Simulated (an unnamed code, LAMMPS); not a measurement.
## Si well of 9 atomic layers along [001] in random Si0.7Ge0.3, interfaces one step of a layer

Cell 16.67 × 16.67 × 49.63 Å, Si508Ge140, 648 atoms. Prepared with Tersoff's 1989 multicomponent potential (SiCGe.tersoff) run with LAMMPS: minimisation of the atoms' positions in this fixed cell, which is stretched for the potential (pressure -3.0 GPa). 

That structure was relaxed on with PBE, support functions at accuracy medium on the grid of 370 eV run with the unnamed code. Basis: localised support functions (accuracy medium) on a full density matrix. k-points: zone centre alone; occupations: Fermi-Dirac, 0.010 eV; spin polarisation not allowed. No spin-orbit coupling.

Task: What does DFT change in the classical structure?

Result: The energy falls by 0.3 meV an atom over 3 steps; atoms move by 0.011 Å root mean square, 0.03 Å at most. The cell is the same in both, so a difference in lattice constant between the two levels doesn't show here.
| quantity | classical minimum | after DFT steps |
|---|---|---|
| 4-fold atoms (%) | 100.0 | 100.0 |
| spread of bond angles (°) | 0.9 | 1.1 |
